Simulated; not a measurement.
Starting geometry of a relaxation of a model of amorphous Si₂₄O₄₈Zn, as a machine-learned potential (CHGNet) left it. It is a model cell: composition and starting density were chosen by hand, and all elements were melted together. Formal charges leave 2 electrons over.

```yaml
crystal:
  lattice:
    - [10.32204, 0.00000, 0.00000]
    - [0.00000, 10.32204, 0.00000]
    - [0.00000, 0.00000, 10.32204]
  atoms:
    - { symbol: Si, position: [0.50269, 0.51130, 0.48489] }
    - { symbol: Si, position: [0.68530, 0.62246, 0.84505] }
    - { symbol: Si, position: [0.92397, 0.71617, 0.90024] }
    - { symbol: Si, position: [0.16589, 0.81643, 0.99618] }
    - { symbol: Si, position: [0.71595, 0.89929, 0.92520] }
    - { symbol: Si, position: [0.30097, 0.56014, 0.98032] }
    - { symbol: Si, position: [0.05942, 0.49928, 0.32792] }
    - { symbol: Si, position: [0.98276, 0.34093, 0.58320] }
    - { symbol: Si, position: [0.31086, 0.09272, 0.96916] }
    - { symbol: Si, position: [0.47404, 0.77258, 0.39972] }
    - { symbol: Si, position: [0.59372, 0.06179, 0.37704] }
    - { symbol: Si, position: [0.78204, 0.52432, 0.08275] }
    - { symbol: Si, position: [0.55583, 0.11230, 0.80234] }
    - { symbol: Si, position: [0.18130, 0.16899, 0.49453] }
    - { symbol: Si, position: [0.45128, 0.50423, 0.74288] }
    - { symbol: Si, position: [0.95198, 0.28419, 0.12333] }
    - { symbol: Si, position: [0.34171, 0.23120, 0.72316] }
    - { symbol: Si, position: [0.67902, 0.26710, 0.59403] }
    - { symbol: Si, position: [0.35831, 0.55140, 0.25462] }
    - { symbol: Si, position: [0.00796, 0.79209, 0.26113] }
    - { symbol: Si, position: [0.11564, 0.33458, 0.87271] }
    - { symbol: Si, position: [0.22972, 0.90018, 0.42367] }
    - { symbol: Si, position: [0.32497, 0.11547, 0.26092] }
    - { symbol: Si, position: [0.81428, 0.01348, 0.18548] }
    - { symbol: O, position: [0.82624, 0.37042, 0.08674] }
    - { symbol: O, position: [0.02655, 0.37185, 0.23574] }
    - { symbol: O, position: [0.20518, 0.01732, 0.52757] }
    - { symbol: O, position: [0.65891, 0.99608, 0.81368] }
    - { symbol: O, position: [0.26126, 0.26273, 0.59541] }
    - { symbol: O, position: [0.63231, 0.14029, 0.51173] }
    - { symbol: O, position: [0.09350, 0.83170, 0.38876] }
    - { symbol: O, position: [0.21292, 0.53403, 0.31506] }
    - { symbol: O, position: [0.04390, 0.35543, 0.73308] }
    - { symbol: O, position: [0.72048, 0.56744, 0.21898] }
    - { symbol: O, position: [0.03771, 0.26844, 0.98912] }
    - { symbol: O, position: [0.39011, 0.59158, 0.85553] }
    - { symbol: O, position: [0.86808, 0.86530, 0.90405] }
    - { symbol: O, position: [0.72364, 0.07984, 0.29413] }
    - { symbol: O, position: [0.63505, 0.76346, 0.90311] }
    - { symbol: O, position: [0.02070, 0.45955, 0.48134] }
    - { symbol: O, position: [0.23930, 0.95333, 0.95019] }
    - { symbol: O, position: [0.46566, 0.11310, 0.93745] }
    - { symbol: O, position: [0.41804, 0.69967, 0.26747] }
    - { symbol: O, position: [0.42108, 0.35295, 0.78099] }
    - { symbol: O, position: [0.47561, 0.13695, 0.30208] }
    - { symbol: O, position: [0.98485, 0.63441, 0.28507] }
    - { symbol: O, position: [0.82791, 0.31777, 0.59504] }
    - { symbol: O, position: [0.60140, 0.55235, 0.73119] }
    - { symbol: O, position: [0.87811, 0.88295, 0.25070] }
    - { symbol: O, position: [0.03106, 0.20521, 0.51778] }
    - { symbol: O, position: [0.55949, 0.90613, 0.38959] }
    - { symbol: O, position: [0.26866, 0.70440, 0.03208] }
    - { symbol: O, position: [0.56235, 0.65888, 0.47088] }
    - { symbol: O, position: [0.07821, 0.74837, 0.88097] }
    - { symbol: O, position: [0.89841, 0.62676, 0.03166] }
    - { symbol: O, position: [0.39180, 0.51759, 0.59659] }
    - { symbol: O, position: [0.43032, 0.10287, 0.70091] }
    - { symbol: O, position: [0.23237, 0.20709, 0.35055] }
    - { symbol: O, position: [0.91905, 0.13146, 0.15529] }
    - { symbol: O, position: [0.18537, 0.46472, 0.92404] }
    - { symbol: O, position: [0.67472, 0.52210, 0.96597] }
    - { symbol: O, position: [0.28639, 0.96474, 0.28849] }
    - { symbol: O, position: [0.63979, 0.23779, 0.74573] }
    - { symbol: O, position: [0.28927, 0.15411, 0.11127] }
    - { symbol: O, position: [0.71524, 0.97226, 0.06661] }
    - { symbol: O, position: [0.44951, 0.45835, 0.34676] }
    - { symbol: O, position: [0.34217, 0.80627, 0.48322] }
    - { symbol: O, position: [0.08306, 0.83587, 0.12787] }
    - { symbol: O, position: [0.61646, 0.40059, 0.51784] }
    - { symbol: O, position: [0.83572, 0.63991, 0.79037] }
    - { symbol: O, position: [0.36723, 0.49240, 0.10720] }
    - { symbol: O, position: [0.23620, 0.20461, 0.85347] }
    - { symbol: Zn, position: [0.73435, 0.46983, 0.36408] }
```

Calculation: PBE, scalar-relativistic without spin-orbit coupling (plane waves to 420 eV, PAW). Sampling: the zone centre alone; Fermi-Dirac width 0.02 eV; no spin polarisation. The cell may change its volume, not its shape.

Cut-offs for bonds: Si-Si 2.60 Å, Si-O 1.98 Å, Si-Zn 2.56 Å, O-O 1.58 Å, O-Zn 2.26 Å, Zn-Zn 2.68 Å. Two cations that share two anions don't count as bonded, nor two that share one unless they lie closer than Si-Si 2.38 Å, Si-Zn 2.49 Å, Zn-Zn 2.61 Å.

Task: What does the relaxation do?

Result: The energy falls by 24 meV/atom in 23 steps, and the largest force component goes from 1.69 to 0.016 eV/Å. Self-consistency was reached. The volume changes by -0.5 %, to 1094.7 Å³ (the energy change holds a step of up to some meV/atom where a fresh plane-wave basis is taken at the new cell). Stress components of up to 2.9 GPa stay. Mean coordination at one set of cut-offs (metal atoms count anions alone where O, N, F or Cl are present): Si 4.00 to 4.04, O 2.04 to 2.02, Zn 2.00 to 1.00. Si counts Zn too: its gain is a new Si-Zn bond (Si1 to Zn73), not a fifth oxygen.

Task: Which 12 atoms move most, and how (Å, apart from the cell's own change and a common shift)?

Result: 
```
atom     dx     dy     dz
----  -----  -----  -----
O69   -0.52  -0.51   0.36
Zn73  -0.19   0.55  -0.24
O34    0.04   0.33  -0.45
O61    0.31  -0.24  -0.36
O55    0.23  -0.14  -0.26
Si1    0.30  -0.16  -0.10
O30    0.17  -0.26   0.13
O28   -0.19  -0.26   0.07
O63    0.13  -0.25   0.15
O70    0.10   0.15  -0.21
O39    0.13  -0.20   0.10
Si12   0.11   0.00  -0.22
```
